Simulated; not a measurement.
# Al(As,N): Al8As7N

A 16-atom cell of Al(As,N) started in the zinc blende structure, site fractions As 0.875, N 0.125, short-range order -0.14 among the nearest mixed sites (0 is random, a negative value favours unlike neighbours), space group F-43m at the end, an ordered arrangement that its symmetry holds.

The mixing enthalpy is taken against the end members in the zinc blende type (which need not be the stable form of AlN), relaxed in the same cell and mesh.

Methods: PBE (plane waves to 420 eV, PAW); HSE06 (plane waves to 420 eV, PAW). Geometries and values that name no level are of the first. Scalar-relativistic, without spin–orbit coupling; PBE gaps are too small against experiment. Its k-point mesh 4×4×4, Fermi–Dirac width 0.01 eV. HSE06 ran on meshes of its own (3×3×3); its edges and gaps are taken over the mesh and over extra points off it, mostly where PBE has its edges.

- volume per atom = 21.46 Å³
- Al–As bonds (within 1.22 times the sum of covalent radii) = 2.462 Å on average, from 2.418 to 2.517 (28)
- Al–N bonds (within 1.22 times the sum of covalent radii) = 2.084 Å on average, from 2.084 to 2.084 (4)
- mixing enthalpy per site of the mixed sublattice = 300 meV
- departure of the mean lattice parameter from Vegard's line = under 0.15 %, inside the noise of the relaxations
- PBE gap over the mesh and listed points off it = closed or nearly so
- HSE06 gap (3×3×3 mesh) = 0.27 eV

```
CELL_PARAMETERS angstrom
      0.00000     5.55756     5.55756
      5.55756     0.00000     5.55756
      5.55756     5.55756     0.00000
ATOMIC_POSITIONS crystal
  Al 0.01673 0.94980 0.01673
  Al 0.00355 0.99882 0.49882
  Al 0.01673 0.51673 0.01673
  Al 0.01673 0.51673 0.44980
  Al 0.49882 0.99882 0.00355
  Al 0.49882 0.99882 0.49882
  Al 0.44980 0.51673 0.01673
  Al 0.49882 0.50355 0.49882
  As 0.12208 0.12792 0.12208
  As 0.12208 0.12792 0.62792
  N  0.12500 0.62500 0.12500
  As 0.12208 0.62208 0.62792
  As 0.62792 0.12792 0.12208
  As 0.62500 0.12500 0.62500
  As 0.62792 0.62208 0.12208
  As 0.62792 0.62208 0.62792
```
